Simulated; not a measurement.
Defect: Ti vacancy in TiRu (Pm-3m), neutral cell. The step: a nearby Ti atom hops onto the vacant site; the atom moves 2.94 Å along (-0.95, 0.00, 0.00) of the unit cell; the moving atom starts with neighbours 4 Ru at 2.63, 4 Ru at 2.70; 2 Ti at 3.07, 2 Ti at 3.08, Ti at 3.23 Å and ends with 4 Ru at 2.63, 4 Ru at 2.70; 2 Ti at 3.07, 2 Ti at 3.08, Ti at 3.23 Å. DFT values are from the program (plane-wave PAW, 420 eV unless said) in a cell of 36 host sites, spin-restricted, static, with no finite-size correction. Forms of the defect that were not tried may lie lower. For the PBE band: the saddle point's order was not checked, and it lies on a symmetry element of the cell, where a band can be held.

| Level | Forward barrier (eV) | Cost of the band or of the saddle's single point |
|---|---|---|
| CHGNet universal potential (has no charge state), its own band | 1.07 | - |
| PBE, a 2×2×3 k-point mesh shifted by half a step, band relaxed | 2.63 | very roughly 50 core-minutes |
| PBE, a 3×3×5 k-point mesh shifted by half a step, same geometries | 2.63 | very roughly 8 core-minutes |
| r2SCAN at 500 eV, a 2×2×3 k-point mesh shifted by half a step, same geometries | 2.65 | roughly 6 core-minutes |

The program is a first-principles code.
